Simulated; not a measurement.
Start from Nb in the bcc (W type) structure (space group Im-3m, No. 229; a = 3.311 Å; relaxed with 0.1 eV smearing). Axes: x, y, z lie along the cube axes.

The values are results of PBE (PAW; 420 eV plane waves; no spin-orbit coupling), not measurements.

Strains are applied to the cell and any free atomic positions relax; under biaxial strain the out-of-plane vector relaxes too.

One change was made to it. Results:

The shortest interatomic distance increases by 0.009 Å, from 2.868 Å to 2.877 Å; the pressure (mean of the normal stresses, compression positive) goes from zero to -1.4 GPa; the energy goes up by 2.5 meV/atom.

### Question
Name the change that was made.
(A) biaxial strain +1.00 %, plane normal [001], relaxed out of plane
(B) biaxial strain +3.00 %, plane normal [001], relaxed out of plane
(C) biaxial strain −3.00 %, plane normal [001], relaxed out of plane
(D) biaxial strain −1.00 %, plane normal [001], relaxed out of plane

### Answer
A, biaxial strain +1.00 %, plane normal [001], relaxed out of plane. For comparison, the pressure in the other runs: biaxial strain +3.00 %, plane normal [001], relaxed out of plane gives -3.8 GPa; biaxial strain −1.00 %, plane normal [001], relaxed out of plane gives 1.6 GPa; biaxial strain −3.00 %, plane normal [001], relaxed out of plane gives 5.4 GPa.

No phonon test of stability was made. All final runs are without spin polarisation.
